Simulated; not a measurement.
Substrate model: C(111) 1x1 surface, 12 top atoms, 3 bilayers, bottom bilayer H-capped and fixed, every top atom capped by H; cell 7.5 x 8.7 Å; about 5 Å thick over the host's atoms, 36 atoms held. Level of theory: PBE-D3(BJ) (plane waves to 420 eV, PAW). k mesh 2 x 1 x 1. The slab states were run without spin polarisation. No spin-orbit coupling. No Hubbard U. Slab thickness, cell and mesh are as stated and are not converged limits. No zero-point or entropy terms are included. Each state was relaxed from one prepared geometry.

End state of this step: TaF5 exchanges a ligand with a surface C-H group and HF forms. Atoms near the product:

```
atom    x (Å)   y (Å)   z (Å)
------  -----  ------  ------
H(14)   0.007   8.710   7.812
H(15)   1.209  10.828   7.798
C(17)   1.257   6.544   6.708
H(31)   1.242   6.594   7.812
C(32)   2.515   8.712   6.705
H(46)   2.509   8.716   7.809
H(47)   3.803  10.834   7.816
C(49)   3.779   6.545   6.700
H(62)   2.573   7.506  10.117
H(63)   3.801   6.594   7.799
H(78)   5.029   8.706   7.812
Ta(a0)  2.523   4.361   9.061
F(a1)   1.737   2.794   9.690
F(a2)   2.174   8.362  10.104
F(a3)   3.307   5.964   9.764
F(a4)   4.144   3.599   9.630
F(a5)   0.933   5.196   9.622
```

### Question
What energy does it take to move HF into the gas, one a cell, with the surface relaxed behind it, and what are its closest contacts before it leaves?

### Answer
0.28 eV. Its closest contacts to the rest of the cell: H(62)...F(a3) 1.74 Å, F(a2)...H(46) 2.35 Å, H(62)...H(46) 2.61 Å.

Here TaF5 is the monomer.
